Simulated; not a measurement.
## HgSe: response to strain

Start from HgSe in the zinc blende structure (space group F-43m, No. 216; a = 6.183 Å). Axes: x, y, z lie along the cube axes.

Strains are applied to the cell and any free atomic positions relax; under biaxial strain the out-of-plane vector relaxes too.

Level of theory: r2SCAN, PAW, cutoff 500 eV, spin-orbit coupling left out.

Candidates:
(a) biaxial strain −3.14 %, plane normal [001], relaxed out of plane
(b) isotropic strain +2.47 %
(c) biaxial strain −2.80 %, plane normal [001], relaxed out of plane
(d) biaxial strain −2.08 %, plane normal [001], relaxed out of plane
(e) uniaxial strain ε_yy = −0.71 %

Notes on the quantities. energy relative to the base: free energy F.

### Question
Order them by energy relative to the base, lowest first.

### Answer
(e) uniaxial strain ε_yy = −0.71 % (+0.3 meV/atom), (d) biaxial strain −2.08 %, plane normal [001], relaxed out of plane (+2.9 meV/atom), (c) biaxial strain −2.80 %, plane normal [001], relaxed out of plane (+5.4 meV/atom), (a) biaxial strain −3.14 %, plane normal [001], relaxed out of plane (+6.9 meV/atom), (b) isotropic strain +2.47 % (+23 meV/atom)

The mesh was chosen for an insulator and is coarse for the gapless case. No phonon test of stability was made. All final runs are without spin polarisation.
